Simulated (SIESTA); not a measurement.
## Several settings converged on the (001) slab of SnS2 (cut from a parent of space group no. 164; 6 atoms in the cell)

```xyz
6
Lattice="3.6317 0.0000 0.0000 -1.8159 3.1452 0.0000 0.0000 0.0000 22.8057" Properties=species:S:1:pos:R:3 pbc="T T T"
Sn     0.0000     0.0000     8.4676
S      0.0000     2.0968     9.9352
S      1.8159     1.0484     7.0000
Sn     0.0000     0.0000    14.3381
S      0.0000     2.0968    15.8057
S      1.8159     1.0484    12.8705
```

Base method: GGA PBE, numerical atomic orbitals TZP, PseudoDojo PBE standard norm-conserving potentials (rewritten from UPF to PSML) (SIESTA 5.4.2).

Base settings: XC.functional = GGA; XC.authors = PBE; potentials = PseudoDojo PBE standard; PAO.BasisSize = TZP; PAO.EnergyShift = 0.01 Ry; MeshCutoff = 300 Ry; kgrid.MonkhorstPack = 4 4 1; OccupationFunction = FD; ElectronicTemperature = 580.23 K; MaxSCFIterations = 150.

Core times come from one kind of shared machine, to one figure; runs under 30 s give none.

**The k-point mesh**

Only quantities that move along the ladder and can be compared are tabulated.

```tsv
kgrid.MonkhorstPack	free energy less the last step's (meV/atom)	largest difference of a force vector from the last step's (eV/Å)	gap on the mesh (eV)
2 2 1	569.43	0.290	1.609
3 3 1	115.65	0.134	2.075
4 4 1	26.44	0.039	1.591
5 5 1	7.16	0.015	1.707
6 6 1	2.17	0.006	1.545
7 7 1	0.69	0.002	1.623
8 8 1	0.24	0.001	1.552
9 9 1	0.08	0.000	1.607
10 10 1	0.03	0.000	1.560
12 12 1	0.00	0.000	1.546
14 14 1	0.00	0.000	1.546
17 17 1	0.00	0.000	1.562
20 20 1	0.00	0.000	1.545
```

Coarsest kgrid.MonkhorstPack that holds the free energy within 1 meV/atom of the last step, with all finer ones: 7 7 1; the step before is off by 2.2 meV/atom.

Coarsest kgrid.MonkhorstPack that holds the forces within 0.01 eV/Å of the last step, with all finer ones: 6 6 1; the step before is off by 0.015 eV/Å.

The gap on the mesh jumps up and down from mesh to mesh; it is no smooth measure of convergence.

**The depth of the slab**

On the (001) slab of SnS2 (cut from a parent of space group no. 164; 3 atoms in the cell), and deeper slabs.

Surface energy = (E_slab − N e_bulk)/2A, with e_bulk from the bulk crystal on its finest mesh (2220 k-points); errors per atom of slab and bulk, whose meshes differ, grow with N. The bulk cell stands at 5.5 GPa at this level, so the slab is strained in the plane.

The mesh stays at the base's, so the ladder's end is converged at best in this setting alone.

Only quantities that move along the ladder and can be compared are tabulated; forces are left out, as grid noise moves with the cell.

| atoms | unrelaxed surface energy (J/m²) | gap on the mesh (eV) | core time / last (rough) |
|---|---|---|---|
| 3 | 0.209 | 1.680 | – |
| 6 | 0.263 | 1.591 | – |
| 9 | 0.318 | 1.581 | 0.6 |
| 12 | 0.372 | 1.546 | 1.0 |
| 15 | 0.428 | 1.521 | 1 |

State of the gap on the mesh at the end of the ladder: still drifting one way, by 0.059 eV over the last two steps, so the last step is no safe reference.

Smallest size that holds the unrelaxed surface energy within 0.1 J/m²: not settled: the last two steps still differ by 0.055 J/m², over half the tolerance, so the ladder does not show it. The nearly even rise with each layer is mostly the error of the 4 4 1 mesh (26 meV/atom in the mesh table above) against the finely meshed bulk, not an effect of depth; none of these surface energies is converged.

On the base run: the starting cell has typed, rounded lattice constants, without a prior relaxation at this level. The slab is cut from that crystal, and its faces are unrelaxed. Its lattice was rescaled by up to half a per cent. Spin polarisation is off, as suits this closed-shell layered crystal: the cut runs between the layers and breaks no covalent bonds. PBE has no dispersion term, which matters for the binding between the layers and so for the surface energy. Values carry the incompleteness of an atom-centred basis.
